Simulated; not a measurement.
Run on MoS2 (R3m, 3 atoms in the cell): dielectric-response calculation.

Computed with PBE (plane waves, PAW).

```yaml
crystal:
  lattice:
    - [1.60011, 0.92382, 6.51451]
    - [-1.60011, 0.92382, 6.51451]
    - [0.00000, -1.84765, 6.51451]
  atoms:
    - { symbol: Mo, position: [0.99978, 0.99978, 0.99978] }
    - { symbol: S, position: [0.41294, 0.41294, 0.41294] }
    - { symbol: S, position: [0.25330, 0.25330, 0.25330] }
```

Reference input (self-consistent single point, DFT, PBE, plane waves, default PAW files): basis.ecutwfc = 420 eV; kpoints.mp_grid.grid = 9 9 9; hamiltonian.xc = pbe; hamiltonian.pseudopotentials = {kind: paw} (the program's default PAW files); scf.occupations.method = fermi_dirac; scf.occupations.width = 0.01 eV. This run's input differs from it in these lines:

Input:
```diff
@@ -10,3 +10,3 @@
 basis:
-  ecutwfc: 420.0
+  ecutwfc: 545.0
 kpoints:
@@ -17,7 +17,4 @@
 scf:
-  occupations: { method: fermi_dirac, width: 0.01 }
-output:
-  forces: true
-  eigenvalues: true
-  stress: true
+  occupations: { method: fixed }
+dielectric: {}
```

Output, abridged:

```
SCF iter   1: F=—  HF=-6762.799374 eV  |F-HF|=—  |Δ(HF+E_count)|=         —  Δρ=5.20e-3  dr2=4.57e-3  ethr=1.77e-3  ⟨swp⟩=5.0  Hψ=16335  notcnv=0  defer=381
all-band conjugate gradients solve this SCF's bands
preconditioner: auto → none
SCF iter   2: F=—  HF=-6762.805071 eV  |F-HF|=—  |Δ(HF+E_count)|=   5.70e-3  Δρ=3.29e-3  dr2=7.02e-3  ethr=1.76e-5  ⟨swp⟩=2.1  Hψ=7340  notcnv=0  defer=408
SCF iter   3: F=—  HF=-6762.806317 eV  |F-HF|=—  |Δ(HF+E_count)|=   1.25e-3  Δρ=2.73e-3  dr2=7.92e-3  ethr=1.76e-5  ⟨swp⟩=2.3  Hψ=5394  notcnv=0  defer=410
   [... lines left out ...]
SCF iter   7: F=—  HF=-6762.806356 eV  |F-HF|=—  |Δ(HF+E_count)|=   1.51e-6  Δρ=2.53e-5  dr2=8.11e-7  ethr=7.68e-9  ⟨swp⟩=2.6  Hψ=5945  notcnv=0
SCF iter   8: F=—  HF=-6762.806356 eV  |F-HF|=—  |Δ(HF+E_count)|=   7.44e-8  Δρ=4.15e-6  dr2=4.22e-9  ethr=3.12e-9  ⟨swp⟩=2.0  Hψ=4912  notcnv=0
SCF iter   9: F=—  HF=-6762.806356 eV  |F-HF|=—  |Δ(HF+E_count)|=   1.22e-8  Δρ=6.72e-7  dr2=2.85e-10  ethr=1.62e-11  ⟨swp⟩=2.2  Hψ=6295  notcnv=0
SCF iter  10: F=-6762.806356 eV  HF=-6762.806356 eV  |F-HF|=5.46e-12  |Δ(HF+E_count)|=  3.69e-10  Δρ=1.38e-7  dr2=1.31e-11  ethr=1.00e-12  ⟨swp⟩=4.9  Hψ=12343  notcnv=0
SCF 1 converged in 10 iterations: F = -6762.806356 eV  dr2 = 1.31e-11
DFPT response loops at Γ: preconditioner auto → Resta (q_TF=auto, 2.388 Å⁻¹)  ε∞=7.5 (no band partly filled) …
── the response to a field inside a basis, on 10×10×10 k-points: an SCF that follows is theirs, and a resumed run solves both again ──
Crystal: 3 atoms, lattice volume = 57.779 Å³
Bands: 14, of which v1, the nominal top of the filled ones, is band 13 counted from 1 (12 counted from 0)
k-points: 110 of 1000 (time reversal used)
Initial density: handed on by an earlier stage of this run
Initial wavefunctions: pseudopotential atomic-orbital guess (no wavefunctions were taken with the density)
   [... lines left out ...]
Free energy (F): -6762.806356 eV
Fermi energy:    9.585573 eV
   [... lines left out ...]
         0.00000    0.00000    0.20489
    site 2:
         0.48162    0.00000   -0.00000
         0.00000    0.48162   -0.00000
        -0.00000   -0.00000    0.23376
  Z* charge neutrality: 2.818e-3 e pre-enforcement
  solved inside a basis spanned on kpoints, on 10×10×10 k-points, its susceptibility summed on 14×14×14 …
```

The ground state converged in 10 iterations. With the second SCF, on the 10×10×10 k-points of the response, the run took 14 in all.

Summary of the result:
```
Item                                                                                                        Result
----------------------------------------------------------------------------------------  ------------------------
Free energy E − TS (on the zero of these files)                                                      -6762.8064 eV
Top of the valence band (on the code's own zero)                                                           9.59 eV
Gap on the k-point mesh                                                                                    1.08 eV
ε∞ at this k-point mesh, which may be far from converged in small-gap cells (xx, yy, zz)          14.6, 14.6, 5.01
Born charges at this mesh (mean of the diagonal, e)                                       Mo -0.78, S 0.39, S 0.40
```

The starting cell comes from a database of computed structures (which also holds hypothetical and non-ambient phases and stackings), without a prior relaxation at this level. Its lattice was rescaled by up to half a per cent.

Cost on one core of a shared machine: roughly 3 min.
